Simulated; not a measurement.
**SrHfO3 (I4/mcm, No. 140, 10 atoms in the cell; start mp-3721; a measured phase of this formula has another space group)**

These are PBEsol (plane waves, PAW) values and carry that method's errors.

Numerical settings: plane-wave cutoff 520 eV, 8×8×8 k mesh, Fermi–Dirac smearing 0.01 eV, scalar-relativistic PAW data made under PBE.

Cell (relaxed with PBEsol):

```yaml
crystal:
  lattice:
    - [-2.85721, 2.85721, 4.13578]
    - [2.85721, -2.85721, 4.13578]
    - [2.85721, 2.85721, -4.13578]
  atoms:
    - { symbol: Sr, position: [0.25000, 0.75000, 0.50000] }
    - { symbol: Sr, position: [0.75000, 0.25000, 0.50000] }
    - { symbol: Hf, position: [0.50000, 0.50000, 0.00000] }
    - { symbol: Hf, position: [0.00000, 0.00000, 0.00000] }
    - { symbol: O, position: [0.69254, 0.19254, 0.88508] }
    - { symbol: O, position: [0.30746, 0.80746, 0.11492] }
    - { symbol: O, position: [0.19254, 0.30746, 0.50000] }
    - { symbol: O, position: [0.80746, 0.69254, 0.50000] }
    - { symbol: O, position: [0.75000, 0.75000, 0.00000] }
    - { symbol: O, position: [0.25000, 0.25000, 0.00000] }
```

| Quantity | Value |
|---|---|
| band gap | 4.09 eV |

Spin–orbit coupling is not included.

Static lattice: no zero-point or thermal effects.

A start named mp-… is a Materials Project structure, which need not be a measured phase.

The program is a quantum-chemistry and plane-wave code.
